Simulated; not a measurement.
Consider the formation energy of NaCl2 (Pa-3) from the elements. Reaction: Na (bcc) + Cl2 (gas) → NaCl2 (Pa-3). A negative value means that the right-hand side lies lower. The value is per atom of the solid.

NaCl2 (Pa-3), 12 atoms in the cell; this is a structure built by hand that this text hasn't matched to a measured one; run without spin polarisation, in which PBE makes it metallic (partly filled levels); its Cl–Cl pairs each hold an odd electron, so a magnetic state, not tried here, may lie lower; k-point mesh 6×6×6 on the run's own vectors.
```xyz
12
Lattice="6.7989 0.0000 0.0000 0.0000 6.7989 0.0000 0.0000 0.0000 6.7989" Properties=species:S:1:pos:R:3 pbc="T T T"
Na     0.0000     3.3994     3.3994
Na     3.3994     3.3994     0.0000
Na     3.3994     0.0000     3.3994
Na     0.0000     0.0000     0.0000
Cl     2.6366     0.7629     6.0360
Cl     4.1623     6.0360     0.7629
Cl     0.7629     6.0360     2.6366
Cl     6.0360     0.7629     4.1623
Cl     6.0360     2.6366     0.7629
Cl     0.7629     4.1623     6.0360
Cl     4.1623     4.1623     4.1623
Cl     2.6366     2.6366     2.6366
```

Na (bcc, Im-3m), 1 atom in the cell, k-point mesh 20×20×20 on the run's own vectors. Conventional cell: a = b = c = 4.2081 Å, α = β = γ = 90.00°.

An isolated Cl2 molecule (singlet) in a box of 11 × 11 × 14 Å.

Computed with an electronic-structure code (plane waves, PAW), the program's default PAW set, cutoff 420 eV. The structures are at rest with PBE. Neutral cells; Fermi-Dirac smearing of at most 0.10 eV in the solids, energies taken to zero width. A dispersion term (D3(BJ), or D4 for r2SCAN) was computed beside these levels and is taken off wherever the name lacks it. Static lattices, no vibrational contributions. The structures are the rest points that the relaxations reached, not proven lowest.

**Question.** Predict the value from PBE, with NaCl2 held non-magnetic.

**Answer.** -0.97 eV/atom, for Na (bcc) + Cl2 (gas) → NaCl2 (Pa-3).

The program is a quantum-chemistry and plane-wave code.
